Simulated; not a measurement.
# SnO2: pressure series

The parent structure is SnO2 in the rutile structure (space group P4_2/mnm, No. 136; a = 4.7599 Å, c = 3.2008 Å).

Cell and atoms are relaxed at each pressure within the rutile symmetry, which is kept throughout.

All numbers come from r2SCAN, scalar-relativistic without spin-orbit coupling.

Before the change:

The band gap is 1.77 eV.

Question: The aim is a band gap between 2.49 eV and 2.78 eV. Which of these changes reaches it?
A) pressure 18 GPa
B) pressure 4.2 GPa
C) pressure 30 GPa
D) pressure 45 GPa

Answer: A, pressure 18 GPa. It gives 2.63 eV; pressure 45 GPa gives 3.66 eV; pressure 4.2 GPa gives 1.99 eV; pressure 30 GPa gives 3.12 eV. Changes not listed may reach it too

Load acts through the strain it causes; cell and atoms are relaxed under it. No phonon test of stability was made. Competing high-pressure phases were not computed: real SnO2 leaves the rutile structure under strong compression, first for the CaCl2 type, so the gaps at the higher pressures are those of compressed rutile, not of the stable phase.
